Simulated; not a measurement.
The reference is BaF₂ in the fluorite structure (space group Fm-3m, No. 225; a = 6.246 Å). Axes: x, y, z lie along the cube axes.

Method: PBE, PAW, 420 eV (spin-orbit coupling left out).

Base values:

| Property | Value |
|---|---|
| Band gap | 6.73 eV |
| Pressure | 0.00 GPa |

One thing is altered: strain tensor (xx, yy, zz, yz, xz, xy) = (−0.99, +0.87, −0.57, −0.22, +0.04, +0.37) %, atoms relaxed at fixed cell.

What does the calculation give for the energy relative to the base, band gap and pressure after the change?

The energy goes up by 0.9 meV/atom; the band gap goes up by 0.01 eV, from 6.73 eV to 6.74 eV; the pressure (mean of the normal stresses, compression positive) goes from zero to 0.38 GPa.

Stability against distortions was not tested.
